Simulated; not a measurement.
Input:

```
PbTe
1.0
   -0.07571     3.17612     3.17612
    3.17612    -0.07571     3.17612
    3.17612     3.17612    -0.07571
Te Pb
1 1
Cartesian
  0.00000   0.00000   0.00000
  3.13826   3.13826   3.13826
```

All values below come from PBEsol with spin-orbit coupling, rigid bands (plane waves, PAW). Condition of this run: uniaxial stress along [111] of 1 GPa (compression positive) (the target of the relaxation). Cell: cell and atoms relaxed with PBEsol, then loaded as said.

Is this a good metal at this level?

No. No gap is resolved, and few carriers conduct, as in a semimetal or a zero-gap semiconductor. N(E_F) = 0.028 states/eV a cell at 300 K and the Drude plasma energy along each Cartesian axis is 0.45 eV, far under that of a simple or noble metal.
